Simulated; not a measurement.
MgTe (P6₃/mmc, No. 194, 4 atoms in the cell; start mp-1017510; a measured phase of this formula has another space group) was calculated with PBEsol (PAW).

Numerical settings: plane-wave cutoff 520 eV, 12×12×6 k mesh (along the axes of the cell as run), Fermi–Dirac smearing 0.01 eV, scalar-relativistic PAW data made under PBE.

Cell (relaxed at this level):

MgTe is modelled in the hexagonal space group P6₃/mmc (No. 194), the NiAs type structure, Pearson symbol hP4. Cell: a = 4.1786 Å, b = 4.1786 Å, c = 6.8160 Å, α = 90.00°, β = 90.00°, γ = 120.00°. Mg on 2a is surrounded by 6 Te at 2.954 Å (octahedral). Te on 2c is coordinated by 6 Mg at 2.954 Å (trigonal prismatic). (Neighbours: up to the widest gap in distance over summed covalent radii, below 1.35, at either atom; cation-cation and far metal-metal contacts left out.)

### Question
Predict the band gap and smallest direct gap on the k points sampled.

### Answer

band gap: 0.84 eV
smallest direct gap on the k points sampled: 1.96 eV

Spin–orbit coupling is not included; with these elements it can move the gap by several tenths of an eV or more.

A start named mp-… is a Materials Project structure, which need not be a measured phase.

The program is a quantum-chemistry and plane-wave code.
